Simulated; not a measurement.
Start of a relaxation of silicon (1 1 1) on zinc-blende CdTe (1 1 1) (film strained to the substrate, started from cuts of the bulks and a machine-learned relaxation; slabs Cd12Te12 and Si32, which can lie off the formulas), prepared with a machine-learned potential:

```yaml
crystal:
  lattice:
    - [8.10781, 0.00000, -0.00005]
    - [4.05390, 7.02157, 0.00027]
    - [-2.70276, -2.72949, 27.20943]
  atoms:
    - { symbol: Cd, position: [0.64694, 0.26908, 0.03743] }
    - { symbol: Cd, position: [0.35211, 0.91656, 0.04109] }
    - { symbol: Cd, position: [0.00191, 0.59887, 0.03862] }
    - { symbol: Cd, position: [0.69223, 0.98268, 0.18505] }
    - { symbol: Cd, position: [0.35823, 0.65199, 0.18673] }
    - { symbol: Cd, position: [0.02641, 0.31542, 0.18265] }
    - { symbol: Cd, position: [0.71405, 0.69812, 0.32464] }
    - { symbol: Cd, position: [0.38223, 0.37304, 0.32473] }
    - { symbol: Cd, position: [0.03882, 0.04202, 0.32485] }
    - { symbol: Cd, position: [0.72759, 0.43026, 0.47184] }
    - { symbol: Cd, position: [0.39156, 0.09271, 0.46077] }
    - { symbol: Cd, position: [0.06256, 0.76186, 0.46446] }
    - { symbol: Te, position: [0.68098, 0.94561, 0.07931] }
    - { symbol: Te, position: [0.33377, 0.61613, 0.08116] }
    - { symbol: Te, position: [0.00791, 0.27726, 0.07716] }
    - { symbol: Te, position: [0.69960, 0.66102, 0.21924] }
    - { symbol: Te, position: [0.36347, 0.32941, 0.21938] }
    - { symbol: Te, position: [0.02806, 0.00014, 0.21955] }
    - { symbol: Te, position: [0.71682, 0.38673, 0.36420] }
    - { symbol: Te, position: [0.38280, 0.04951, 0.35571] }
    - { symbol: Te, position: [0.04980, 0.71769, 0.35870] }
    - { symbol: Te, position: [0.72791, 0.09439, 0.49837] }
    - { symbol: Te, position: [0.38884, 0.78885, 0.49928] }
    - { symbol: Te, position: [0.08229, 0.43993, 0.49939] }
    - { symbol: Si, position: [0.88774, 0.67496, 0.61816] }
    - { symbol: Si, position: [0.39290, 0.66430, 0.61783] }
    - { symbol: Si, position: [0.90063, 0.16968, 0.61827] }
    - { symbol: Si, position: [0.39440, 0.16731, 0.61651] }
    - { symbol: Si, position: [0.22975, 0.98578, 0.59141] }
    - { symbol: Si, position: [0.72394, 0.00083, 0.59280] }
    - { symbol: Si, position: [0.21525, 0.49072, 0.59315] }
    - { symbol: Si, position: [0.72425, 0.49475, 0.59826] }
    - { symbol: Si, position: [0.57381, 0.38072, 0.72969] }
    - { symbol: Si, position: [0.07458, 0.38096, 0.72978] }
    - { symbol: Si, position: [0.57344, 0.88136, 0.72960] }
    - { symbol: Si, position: [0.07452, 0.88088, 0.72973] }
    - { symbol: Si, position: [0.90343, 0.70510, 0.70388] }
    - { symbol: Si, position: [0.40358, 0.70359, 0.70369] }
    - { symbol: Si, position: [0.90503, 0.20396, 0.70399] }
    - { symbol: Si, position: [0.40327, 0.20367, 0.70256] }
    - { symbol: Si, position: [0.25678, 0.09134, 0.84173] }
    - { symbol: Si, position: [0.75681, 0.09010, 0.84166] }
    - { symbol: Si, position: [0.25644, 0.59071, 0.84173] }
    - { symbol: Si, position: [0.75624, 0.59171, 0.84199] }
    - { symbol: Si, position: [0.58600, 0.41391, 0.81556] }
    - { symbol: Si, position: [0.08624, 0.41467, 0.81565] }
    - { symbol: Si, position: [0.58620, 0.91422, 0.81550] }
    - { symbol: Si, position: [0.08622, 0.91392, 0.81559] }
    - { symbol: Si, position: [0.94345, 0.79075, 0.95345] }
    - { symbol: Si, position: [0.42946, 0.80577, 0.95026] }
    - { symbol: Si, position: [0.93798, 0.30092, 0.94739] }
    - { symbol: Si, position: [0.44827, 0.29583, 0.95178] }
    - { symbol: Si, position: [0.27000, 0.12718, 0.92759] }
    - { symbol: Si, position: [0.77659, 0.11707, 0.92746] }
    - { symbol: Si, position: [0.27182, 0.62027, 0.92777] }
    - { symbol: Si, position: [0.76365, 0.62591, 0.92794] }
```

Calculation: PBE (plane waves to 420 eV, PAW). Spin–orbit coupling is left out; the runs are not spin-polarised. Its k-point mesh 3×3×1, Fermi–Dirac width 0.05 eV.

Held fixed: cell quantities a, b, gamma; free forces relaxed under 0.04 eV/Å.

Task: What does it relax into, and how much energy is released?

Result: The energy falls by 2.879 eV, and the end has space group P1.

```yaml
crystal:
  lattice:
    - [8.10780, -0.00004, 0.01137]
    - [4.05387, 7.02138, 0.05422]
    - [-2.66443, -2.54247, 27.95181]
  atoms:
    - { symbol: Cd, position: [0.58034, 0.30156, 0.03811] }
    - { symbol: Cd, position: [0.35956, 0.90860, 0.03760] }
    - { symbol: Cd, position: [0.97202, 0.68880, 0.03757] }
    - { symbol: Cd, position: [0.67241, 0.01420, 0.18893] }
    - { symbol: Cd, position: [0.33756, 0.68528, 0.19000] }
    - { symbol: Cd, position: [0.01848, 0.35918, 0.22004] }
    - { symbol: Cd, position: [0.69158, 0.71083, 0.33319] }
    - { symbol: Cd, position: [0.38819, 0.39881, 0.33426] }
    - { symbol: Cd, position: [0.00334, 0.08284, 0.33324] }
    - { symbol: Cd, position: [0.71980, 0.45215, 0.49723] }
    - { symbol: Cd, position: [0.37875, 0.10478, 0.45511] }
    - { symbol: Cd, position: [0.04582, 0.77241, 0.45755] }
    - { symbol: Te, position: [0.64593, 0.98253, 0.08969] }
    - { symbol: Te, position: [0.31156, 0.65188, 0.09076] }
    - { symbol: Te, position: [0.97038, 0.29975, 0.03756] }
    - { symbol: Te, position: [0.67250, 0.69956, 0.23051] }
    - { symbol: Te, position: [0.36279, 0.36338, 0.23165] }
    - { symbol: Te, position: [0.00722, 0.02693, 0.23059] }
    - { symbol: Te, position: [0.70547, 0.41456, 0.38423] }
    - { symbol: Te, position: [0.36240, 0.07410, 0.35666] }
    - { symbol: Te, position: [0.03185, 0.73685, 0.35855] }
    - { symbol: Te, position: [0.71614, 0.06743, 0.50107] }
    - { symbol: Te, position: [0.33327, 0.84269, 0.50110] }
    - { symbol: Te, position: [0.10975, 0.45044, 0.50122] }
    - { symbol: Si, position: [0.89639, 0.66352, 0.61568] }
    - { symbol: Si, position: [0.40845, 0.64986, 0.61567] }
    - { symbol: Si, position: [0.90928, 0.16173, 0.61562] }
    - { symbol: Si, position: [0.40414, 0.15782, 0.61451] }
    - { symbol: Si, position: [0.24441, 0.97184, 0.59007] }
    - { symbol: Si, position: [0.73414, 0.99389, 0.59004] }
    - { symbol: Si, position: [0.22302, 0.48357, 0.59018] }
    - { symbol: Si, position: [0.73410, 0.48278, 0.58914] }
    - { symbol: Si, position: [0.59236, 0.35725, 0.72605] }
    - { symbol: Si, position: [0.08740, 0.36676, 0.72606] }
    - { symbol: Si, position: [0.58510, 0.86196, 0.72613] }
    - { symbol: Si, position: [0.08980, 0.86248, 0.72708] }
    - { symbol: Si, position: [0.91315, 0.69398, 0.70048] }
    - { symbol: Si, position: [0.41702, 0.68128, 0.70049] }
    - { symbol: Si, position: [0.92436, 0.18522, 0.70041] }
    - { symbol: Si, position: [0.41704, 0.18653, 0.69978] }
    - { symbol: Si, position: [0.27189, 0.07068, 0.83720] }
    - { symbol: Si, position: [0.77603, 0.06151, 0.83718] }
    - { symbol: Si, position: [0.27388, 0.56565, 0.83718] }
    - { symbol: Si, position: [0.76925, 0.56563, 0.83683] }
    - { symbol: Si, position: [0.60333, 0.38648, 0.81097] }
    - { symbol: Si, position: [0.09998, 0.39433, 0.81096] }
    - { symbol: Si, position: [0.60026, 0.89067, 0.81110] }
    - { symbol: Si, position: [0.10455, 0.89063, 0.81172] }
    - { symbol: Si, position: [0.95951, 0.76022, 0.94867] }
    - { symbol: Si, position: [0.44813, 0.77773, 0.94869] }
    - { symbol: Si, position: [0.95612, 0.26895, 0.94536] }
    - { symbol: Si, position: [0.46429, 0.27207, 0.94905] }
    - { symbol: Si, position: [0.29000, 0.09837, 0.92209] }
    - { symbol: Si, position: [0.78912, 0.08651, 0.92211] }
    - { symbol: Si, position: [0.28707, 0.59422, 0.92197] }
    - { symbol: Si, position: [0.77887, 0.59851, 0.92179] }
```
